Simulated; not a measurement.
```
CELL_PARAMETERS angstrom
      0.00000     3.25982     3.25982
      3.25982     0.00000     3.25982
      3.25982     3.25982     0.00000
ATOMIC_POSITIONS crystal
  In 0.00000 0.00000 0.00000
  Sb 0.25000 0.25000 0.25000
```

Level of theory: PBEsol with spin-orbit coupling, rigid bands (plane waves, PAW). Condition of this run: spin-orbit coupling switched on. How the cell was made: cell and atoms relaxed with PBEsol.

Q: Is this a good metal at this level?

A: No gap shows at this level, but r2SCAN opens one on the same cell, so the missing gap may be the functional's error (that test had no spin-orbit coupling). N(E_F) = 0.0056 states/eV a cell at 300 K and the Drude plasma energy along the best axis is 0.163 eV, against 9 to 13 eV for Cu, Ag and Al at such levels.
